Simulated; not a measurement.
A structure of C 10H (hccchchhcc) (a stacking that need not occur in nature) off equilibrium:

```
CELL_PARAMETERS angstrom
      2.52547     0.00000     0.00000
     -1.26273     2.18712     0.00000
      0.00000     0.00000    20.62035
ATOMIC_POSITIONS crystal
  C  0.00000 0.00000 0.00000
  C  0.00000 0.00000 0.07500
  C  0.66667 0.33333 0.10000
  C  0.66667 0.33333 0.17500
  C  0.33333 0.66667 0.20000
  C  0.33333 0.66667 0.27500
  C  0.00000 0.00000 0.30000
  C  0.00000 0.00000 0.37500
  C  0.66667 0.33333 0.40000
  C  0.66667 0.33333 0.47500
  C  0.00000 0.00000 0.50000
  C  0.00000 0.00000 0.57500
  C  0.33333 0.66667 0.60000
  C  0.33333 0.66667 0.67500
  C  0.00000 0.00000 0.70000
  C  0.00000 0.00000 0.77500
  C  0.33333 0.66667 0.80000
  C  0.33333 0.66667 0.87500
  C  0.66667 0.33333 0.90000
  C  0.66667 0.33333 0.97500
```

Method: PBE (plane waves to 420 eV, PAW). No spin–orbit coupling. Its k-point mesh 9×9×2, Fermi–Dirac width 0.01 eV.

What forces act on the atoms (eV/Å, in the order given), and what is the pressure?


```csv
atom,Fx,Fy,Fz
C1,0.000,0.000,-0.328
C2,0.000,0.000,0.329
C3,0.000,0.000,0.307
C4,0.000,0.000,-0.018
C5,0.000,0.000,0.008
C6,0.000,0.000,-0.008
C7,0.000,0.000,0.018
C8,0.000,0.000,-0.308
C9,0.000,0.000,-0.325
C10,0.000,0.000,0.321
C11,0.000,0.000,0.324
C12,0.000,0.000,-0.344
C13,0.000,0.000,-0.288
C14,0.000,0.000,-0.002
C15,0.000,0.000,0.000
C16,0.000,0.000,0.295
C17,0.000,0.000,0.328
C18,0.000,0.000,-0.023
C19,0.000,0.000,0.024
C20,0.000,0.000,-0.309
```

Pressure: 0.44 GPa.
